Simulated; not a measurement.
Consider a 32-atom cell of (Ga,In)As started in the zinc blende structure, site fractions Ga 0.625, In 0.375, short-range order -0.11 among the nearest mixed sites (0 is random, a negative value favours unlike neighbours), space group P1 at the end. Its start:…

```
CELL_PARAMETERS angstrom
     -5.92227     5.92234     5.92254
      5.92224    -5.92241     5.92259
      5.92222     5.92236    -5.92261
ATOMIC_POSITIONS crystal
  Ga 0.99766 0.24558 0.74767
  In 0.99412 0.49395 0.49695
  In 0.99952 0.75003 0.24976
  Ga 0.24794 0.00490 0.75262
  Ga 0.00250 0.00502 0.00037
  Ga 0.24733 0.24939 0.49543
  Ga 0.24994 0.49568 0.24993
  In 0.50594 0.75280 0.75260
  In 0.24965 0.75003 0.00272
  In 0.50357 0.00340 0.50318
  Ga 0.49749 0.25202 0.24980
  Ga 0.74950 0.49750 0.74717
  In 0.49988 0.49660 0.00013
  Ga 0.75397 0.75186 0.50456
  Ga 0.75286 0.00226 0.25043
  Ga 0.74841 0.24823 0.99817
  As 0.23711 0.48559 0.99866
  As 0.24918 0.76262 0.74849
  As 0.25053 0.01282 0.51251
  As 0.50090 0.23855 0.00135
  As 0.24951 0.24822 0.24882
  As 0.49935 0.48671 0.73746
  As 0.49998 0.73778 0.48679
  As 0.76377 0.01247 0.01215
  As 0.51354 0.01452 0.25131
  As 0.76264 0.26160 0.76221
  As 0.73766 0.49962 0.49886
  As 0.98626 0.75158 0.98697
  As 0.74924 0.76203 0.26243
  As 0.99937 0.00036 0.75106
  As 0.00104 0.23903 0.50170
  As 0.99962 0.48723 0.23773
```

The mixing enthalpy is taken against the end members in the zinc blende type, relaxed in the same cell and mesh.

Calculation: PBE (plane waves to 420 eV, PAW). Scalar-relativistic, without spin–orbit coupling; PBE gaps are too small against experiment. Its k-point mesh 3×3×3, Fermi–Dirac width 0.01 eV.

```
end member  weight  volume per atom (Å³)  PBE gap (eV)
----------  ------  --------------------  ------------
GaAs         0.625                 23.70          0.16
InAs         0.375                 29.65          0.00
```

Question: Predict the alloy's volume, bond lengths, mixing enthalpy and gap.

Answer: The volume per atom is 25.84 Å³ and the As–Ga bonds (within 1.22 times the sum of covalent radii) comes out as 2.509 Å on average, from 2.482 to 2.542 (40). The As–In bonds (within 1.22 times the sum of covalent radii) is 2.651 Å on average, from 2.639 to 2.676 (24) and the mixing enthalpy per site of the mixed sublattice comes out as 32 meV. The departure of the mean lattice parameter from Vegard's line is under 0.15 %, inside the noise of the relaxations. The PBE gap over the mesh and listed points off it is closed or nearly so.
